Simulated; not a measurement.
## BP, response to strain

Base system: BP in the zinc blende structure (space group F-43m, No. 216; a = 4.548 Å). Axes: x, y, z lie along the cube axes.

Strains are applied to the cell and any free atomic positions relax; under biaxial strain the out-of-plane vector relaxes too.

All numbers come from plane-wave PAW DFT at the PBE level (unnamed code 420 eV), without spin-orbit coupling, earlier PAW set.

Notes on the quantities. pressure: mean of the normal stresses, compression positive.

```csv
case,volume per atom,electron mass,space group,pressure
base,11.76 Å³,"1.3 mₑ along k, 0.23 mₑ across (off the special points)",F-43m (No. 216),0.00 GPa
"biaxial strain −1.02 %, plane normal [001], relaxed out of plane",(withheld),"1.3 mₑ along k, 0.23 mₑ across (off the special points)",I-4m2 (No. 119),2.69 GPa
"biaxial strain −0.43 %, plane normal [001], relaxed out of plane",11.68 Å³,"1.3 mₑ along k, 0.23 mₑ across (off the special points)",I-4m2 (No. 119),1.11 GPa
"biaxial strain +0.57 %, plane normal [001], relaxed out of plane",11.87 Å³,"1.2 mₑ along k, 0.23 mₑ across (off the special points)",I-4m2 (No. 119),-1.42 GPa
"biaxial strain +2.36 %, plane normal [001], relaxed out of plane",12.20 Å³,"1.2 mₑ along k, 0.23 mₑ across (off the special points)",I-4m2 (No. 119),-5.51 GPa
"biaxial strain −1.76 %, plane normal [111], relaxed out of plane",11.39 Å³,–,R3m (No. 160),5.55 GPa
"biaxial strain +4.10 %, plane normal [111], relaxed out of plane",12.66 Å³,–,R3m (No. 160),(withheld)
isotropic strain +3.28 %,12.96 Å³,"1.2 mₑ along k, 0.23 mₑ across (off the special points)",F-43m (No. 216),-13.01 GPa
uniaxial strain ε_xx = +5.50 %,12.41 Å³,"1.2 mₑ along k, 0.23 mₑ across (off the special points)",I-4m2 (No. 119),-7.84 GPa
uniaxial strain ε_zz = +1.29 %,11.91 Å³,"1.3 mₑ along k, 0.23 mₑ across (off the special points)",I-4m2 (No. 119),-2.03 GPa
```

Fill in the withheld entries from the trend.


- biaxial strain −1.02 %, plane normal [001], relaxed out of plane, volume per atom: 11.57 Å³
- biaxial strain +4.10 %, plane normal [111], relaxed out of plane, pressure: -10.05 GPa

The levels and masses belong to the bands next to the band gap. Masses are band curvatures over ±0.01 Å⁻¹ around the edge. Along k means along the line from Γ to the band edge. Whether these cells are dynamically stable was not tested. k-point labels follow each cell's own Brillouin zone.
